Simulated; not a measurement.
A user runs the unnamed code on LiNbO2 (P6_3/mmc, 8 atoms in the cell) and asks whether the run is sound. The aim is a self-consistent single point with DFT, LDA (PW92), plane waves, default PAW files made with PBE.

Cell that was meant: a = 2.9210 Å, b = 2.9210 Å, c = 10.4590 Å, α = 90.00°, β = 90.00°, γ = 120.00°.

Part of the input:

Unnamed-code input:
```yaml
    - { symbol: O, position_ang: [1.46050146, 0.84321916, 6.57348150] }
    - { symbol: O, position_ang: [-0.00000146, 1.68644084, 3.88551850] }
    - { symbol: O, position_ang: [1.46050146, 0.84321916, 9.11501850] }
basis:
  ecutrho_ratio: 2
kpoints:
  mp_grid: { grid: [10, 10, 3] }
hamiltonian:
```

Output, abridged:

```
   [... lines left out ...]
PAW frozen core: O, regenerated for the run's functional, and the local potential with it
Initial density: superposition of atomic densities (neutral atoms: chi_scale 0, normalization atom), corrected by the library's trained network
Initial wavefunctions: pseudopotential atomic-orbital guess
Eigensolver: davidson
Functional: x = slater, c = lda
SCF iter   1: F=—  HF=-11519.767567 eV  |F-HF|=—  |Δ(HF+E_count)|=         —  Δρ=1.92e-2  dr2=2.27e-1  ethr=1.77e-3  ⟨swp⟩=6.1  Hψ=4410  notcnv=0
all-band conjugate gradients solve this SCF's bands
preconditioner: auto → Resta (q_TF=auto, 2.586 Å⁻¹)
SCF iter   2: F=—  HF=-11519.715496 eV  |F-HF|=—  |Δ(HF+E_count)|=   5.21e-2  Δρ=7.01e-3  dr2=3.09e-2  ethr=4.05e-4  ⟨swp⟩=2.0  Hψ=1366  notcnv=0  defer=52
   [... lines left out ...]
SCF iter   4: F=—  HF=-11519.707429 eV  |F-HF|=—  |Δ(HF+E_count)|=   2.15e-4  Δρ=2.71e-4  dr2=2.87e-5  ethr=2.51e-6  ⟨swp⟩=2.0  Hψ=1223  notcnv=0  defer=52
SCF iter   5: F=—  HF=-11519.707429 eV  |F-HF|=—  |Δ(HF+E_count)|=   8.70e-7  Δρ=3.57e-5  dr2=7.12e-7  ethr=5.12e-8  ⟨swp⟩=2.5  Hψ=1632  notcnv=0  defer=52
SCF iter   6: F=-11519.707430 eV  HF=-11519.707430 eV  |F-HF|=6.88e-9  |Δ(HF+E_count)|=   1.53e-7  Δρ=5.05e-6  dr2=2.39e-8  ethr=1.79e-10  ⟨swp⟩=8.5  Hψ=4063  notcnv=0
SCF 1 converged in 6 iterations: F = -11519.707430 eV  dr2 = 2.39e-8
Free energy (F): -11519.707430 eV
Internal energy: -11519.707430 eV  (E = F + TS)
E sigma→0 (E₀):  -11519.707430 eV
Fermi energy:    14.236466 eV
--- Forces (eV/Å), atoms counted from 1 ---
  atom   1  Li     0.00000000     0.00000000    -0.00000000
  atom   2  Li     0.00000000     0.00000000     0.00000000
  atom   3  Nb    -0.00000000     0.00000000     0.00000000
  atom   4  Nb     0.00000000    -0.00000000     0.00000000
  atom   5  O     -0.00000000    -0.00000000    -0.72053048
  atom   6  O     -0.00000000     0.00000000    -0.72053048
  atom   7  O      0.00000000    -0.00000000     0.72053048
  atom   8  O      0.00000000     0.00000000     0.72053048
   [... lines left out ...]
  P = ⅓ Tr σ = -5.0530 GPa (-50.530 kbar)
  The stress holds the Pulay correction, which leaves out the density cutoff's part. Without it, at fixed plane waves, as pw.x and ABINIT print it …
settings of this run that can trade accuracy for cost: basis.ecutrho_ratio < 4. Do not mix this run's numbers with those of runs without the same settings …
```

**Question.** Can these results be used? Check the input.

**Answer.** The run is not sound. The fault is a density cutoff or grid that is too coarse. The charge density holds wave vectors up to twice those of the orbitals (four times the energy cutoff), and augmentation charges need more still. To fix it, restore the density cutoff. The run converged in 6 iterations without an error; against the sound input the free energy goes down by 3.4 meV/atom, the pressure goes from -5.72 to -5.05 GPa, the largest force moves little (0.719 to 0.721 eV/Å) and the gap on the mesh stays at 1.605 eV. The full log also holds (shortened here): “WARN basis.ecutrho_ratio = 2 (ecutrho = 840 eV) is below the records' recommended cutoff”. At a fixed set of plane waves, without the program's Pulay estimate, the pressure is -5.89 GPa against -6.54 GPa.

An input that runs soundly differs in these lines (not the only fix; some lines may just follow from the change or write a value another way):
```diff
-basis:
-  ecutrho_ratio: 2
```

With that input, the run converged in 6 iterations: free energy E − TS (on the zero of these files) -11519.6799 eV; top of the valence band (on the code's own zero) 13.44 eV; gap on the k-point mesh 1.61 eV; pressure -5.72 GPa; largest force (vector length) 0.719 eV/Å (DFT, LDA (PW92), plane waves, default PAW files made with PBE).

On the sound input: the starting cell comes from a database of published, mostly measured structures (it also holds non-ambient and calculated ones), without a prior relaxation at this level. With a pressure of about -6 GPa the cell is away from its equilibrium volume at this level. The unnamed code's pressure includes its estimate of the finite-basis (Pulay) stress. Without the estimate this run gives -6.54 GPa.
